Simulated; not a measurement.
Energy of GaSb in a hypothetical NiAs-type structure (space group No. 194) less that of zinc-blende GaSb, by level of theory

No measured value is used here.

```json
[
 {"level (code)": "PBE", "value (meV/atom)": "225"},
 {"level (code)": "PBEsol", "value (meV/atom)": "166"},
 {"level (code)": "PBE-D3(BJ)", "value (meV/atom)": "___"}
]
```

Problem. What belongs in the gaps?

Solution. 
- PBE-D3(BJ), value (meV/atom): 149

Each level is taken at its own relaxed cell. The program's density-functional and Hartree–Fock values are scalar-relativistic unless marked +SOC, with PAW data made under PBE.
